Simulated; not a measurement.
Worked example: self-consistent single point of CaB6 (P4mm, 7 atoms in the cell) in the unnamed code.

Level of theory: PBE (plane waves, PAW; the unnamed code).

The change in words: lattice scaled by 0.98; kpoints.mp_grid.grid: 6 6 6 → 21 21 21. Reference geometry:
```xyz
7
Lattice="4.1707 0.0000 0.0000 0.0000 4.1707 0.0000 0.0000 0.0000 4.1707" Properties=species:S:1:pos:R:3 pbc="T T T"
Ca     0.0000     0.0000     0.0500
B      3.3283     2.0854     2.0854
B      2.0854     0.8425     2.0854
B      2.0854     3.3283     2.0854
B      0.8425     2.0854     2.0854
B      2.0854     2.0854     3.3283
B      2.0854     2.0854     0.8425
```

Reference input (self-consistent single point, DFT, PBE, plane waves, default PAW files): basis.ecutwfc = 30.9 Ry; kpoints.mp_grid.grid = 6 6 6; hamiltonian.xc = pbe; hamiltonian.pseudopotentials = {kind: paw} (the program's default PAW files); scf.occupations.method = fermi_dirac; scf.occupations.width = 0.0037 Ry. This run's input differs from it in these lines:

Unnamed-code input:
```diff
@@ -3,5 +3,5 @@
   lattice:
-    - [4.17075000, 0.00000000, 0.00000000]
-    - [0.00000000, 4.17075000, 0.00000000]
-    - [0.00000000, 0.00000000, 4.17075000]
+    - [4.08733500, 0.00000000, 0.00000000]
+    - [0.00000000, 4.08733500, 0.00000000]
+    - [0.00000000, 0.00000000, 4.08733500]
   atoms:
@@ -18,3 +18,3 @@
   mp_grid:
-    grid: [6, 6, 6]
+    grid: [21, 21, 21]
 hamiltonian:
```

The program printed (abridged):

```
SCF iter   1: F=—  HF=-2755.138756 eV  |F-HF|=—  |Δ(HF+E_count)|=         —  Δρ=1.44e-3  dr2=5.31e-4  ethr=1.77e-3  ⟨swp⟩=7.7  Hψ=99495  notcnv=0  defer=94
all-band conjugate gradients solve this SCF's bands
preconditioner: auto → Kerker (q_TF=auto, 2.352 Å⁻¹)
SCF iter   2: F=—  HF=-2755.139909 eV  |F-HF|=—  |Δ(HF+E_count)|=   1.15e-3  Δρ=8.33e-4  dr2=2.08e-4  ethr=1.90e-6  ⟨swp⟩=2.2  Hψ=31284  notcnv=0  defer=311
SCF iter   3: F=—  HF=-2755.140251 eV  |F-HF|=—  |Δ(HF+E_count)|=   3.42e-4  Δρ=1.24e-4  dr2=1.26e-5  ethr=7.42e-7  ⟨swp⟩=2.2  Hψ=22091  notcnv=0  defer=311
SCF iter   4: F=—  HF=-2755.140279 eV  |F-HF|=—  |Δ(HF+E_count)|=   2.78e-5  Δρ=4.40e-5  dr2=1.60e-6  ethr=4.48e-8  ⟨swp⟩=2.3  Hψ=23434  notcnv=0  defer=311
SCF iter   5: F=—  HF=-2755.140280 eV  |F-HF|=—  |Δ(HF+E_count)|=   1.66e-6  Δρ=1.08e-5  dr2=1.14e-7  ethr=5.72e-9  ⟨swp⟩=2.0  Hψ=20415  notcnv=0  defer=311
SCF iter   6: F=-2755.140280 eV  HF=-2755.140280 eV  |F-HF|=3.19e-9  |Δ(HF+E_count)|=   2.19e-8  Δρ=3.58e-6  dr2=1.16e-8  ethr=3.57e-10  ⟨swp⟩=8.5  Hψ=67389  notcnv=0
SCF 1 converged in 6 iterations: F = -2755.140280 eV  dr2 = 1.16e-8
Free energy (F): -2755.140280 eV
Internal energy: -2755.138632 eV  (E = F + TS)
E sigma→0 (E₀):  -2755.139456 eV
Entropy (-TS):   -0.001648 eV (-0.235 meV/atom)
Fermi energy:    8.778079 eV
--- Forces (eV/Å), atoms counted from 1 ---
  atom   1  Ca     0.00000000     0.00000000    -0.08743367
  atom   2  B      0.27590442     0.00000000     0.02468416
  atom   3  B      0.00000000    -0.27590442     0.02468416
  atom   4  B      0.00000000     0.27590442     0.02468416
  atom   5  B     -0.27590442     0.00000000     0.02468416
  atom   6  B      0.00000000     0.00000000     0.27506347
  atom   7  B     -0.00000000     0.00000000    -0.28642104
--- Stress (GPa, compression-positive) ---
        7.450829       0.000000       0.000000
        0.000000       7.450829       0.000000
        0.000000       0.000000       7.479076
  P = ⅓ Tr σ = 7.4602 GPa (74.602 kbar)
  The stress holds the Pulay correction. Without it, at fixed plane waves, as pw.x and ABINIT print it: P = 7.1894 GPa
```

The run converged in 6 iterations. Against the reference run the free energy rises by 8.7 meV/atom, the pressure goes from -2.44 to 7.46 GPa and the largest force goes from 0.059 to 0.286 eV/Å.

The starting cell has typed, rounded lattice constants, without a prior relaxation at this level. Its lattice was rescaled by up to half a per cent. One atom was moved a little off its site on purpose. For this run, on top of that: lattice scaled by 0.98. With a pressure of about 7 GPa the cell is away from its equilibrium volume at this level. The unnamed code's pressure includes its estimate of the finite-basis (Pulay) stress.

Cost on one core of a shared machine: roughly 2 min.
